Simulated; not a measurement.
PbI₂ (P6₃mc, No. 186), treated with r²SCAN0 (plane waves, PAW).

Numerical settings: plane-wave cutoff 520 eV, 6×6×2 k mesh (along the axes of the cell as run), Fermi–Dirac smearing 0.01 eV, scalar-relativistic PAW data made under PBE.

Cell (relaxed with PBEsol):

```cif
data_I4Pb2
_chemical_formula_sum 'Pb2 I4'
_space_group_name_H-M_alt 'P63mc'
_space_group_IT_number 186
_space_group_name_Hall 'P 6c -2c'
_cell_length_a 4.53950
_cell_length_b 4.53950
_cell_length_c 14.20974
_cell_angle_alpha 90.000
_cell_angle_beta 90.000
_cell_angle_gamma 120.000
loop_
_atom_site_label
_atom_site_type_symbol
_atom_site_symmetry_multiplicity
_atom_site_Wyckoff_symbol
_atom_site_fract_x
_atom_site_fract_y
_atom_site_fract_z
_atom_site_occupancy
Pb1 Pb 2 b 0.33333 0.66667 0.00001 1
I1 I 2 b 0.33333 0.66667 0.36886 1
I2 I 2 a 0.00000 0.00000 0.13112 1
```

**Question.** Estimate the band gap that the calculation returns.

**Answer.** 
- band gap: 3.87 eV (on the SCF k mesh)

Note: the cell comes from a level without a dispersion term, which matters for the spacing of layers, chains or molecules; cell and atoms aren't relaxed at this level (largest force component 0.05 eV/Å, pressure 0.9 GPa).

Spin–orbit coupling is not included; with these elements it can move the gap by several tenths of an eV or more.

Computed values are for the static lattice.

It cost very roughly 7 core-minutes of CPU time.

The program is a first-principles code.
